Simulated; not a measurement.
# Relaxation of the atoms of InAgSe₂ (I-42d, 8 atoms in the cell) at several settings

```xyz
8
Lattice="-3.0218 3.0218 5.8732 3.0218 -3.0218 5.8732 3.0218 3.0218 -5.8732" Properties=species:S:1:pos:R:3 pbc="T T T"
In     3.0218     0.0000     2.9366
In     0.0000     0.0000     5.8732
Ag     0.0000     0.0000     0.0000
Ag     0.0000     3.0218     2.9366
Se     1.5109     1.4738     4.4049
Se     4.4956     1.5109     1.4683
Se     1.5109     1.5481    -1.4683
Se    -1.4738     1.5109     7.3415
```

Base: PBE run with an electronic-structure code. Its settings: basis.ecutwfc = 420 eV; kpoints.mp_grid.grid = 4 4 4; hamiltonian.xc = pbe; hamiltonian.pseudopotentials = {kind: paw} (the program's default PAW files); scf.occupations.method = cold; scf.occupations.width = 0.05 eV. Starting volume 26.82 Å³ per atom.

Each line gives the change from the base single point and the result:

- relax: default → atoms: pressure 4.16 GPa; relaxation steps 4; free energy against the base single point -2.4 meV/atom.
- atoms moved at random; relax: default → atoms; relax.f_tol: default → 0.1 eV/Å: pressure 4.15 GPa; largest force (vector length) 0.015 eV/Å; relaxation steps 4; free energy against the base single point -2.4 meV/atom.
- atoms moved at random; relax: default → atoms; relax.f_tol: default → 0.005 eV/Å: pressure 3.74 GPa; largest force (vector length) 0.002 eV/Å; relaxation steps 15; free energy against the base single point -2.8 meV/atom.

The first relaxation kept the I-42d symmetry. The random moves lifted it, and the run with the tight force tolerance went on to a distorted structure of lower symmetry, with the Ag atoms clearly off their ideal sites. Its lower pressure and energy belong to that other structure, and aren't just a finer convergence of the same one.

The starting cell comes from a database of computed structures (which also holds hypothetical and non-ambient phases and stackings), without a prior relaxation at this level. Its lattice was rescaled by a random factor within 2.5 % of one. The program's pressure includes its estimate of the finite-basis (Pulay) stress. A gap is left out here, as mesh or smearing make it unsure.

Keys are those of the program.
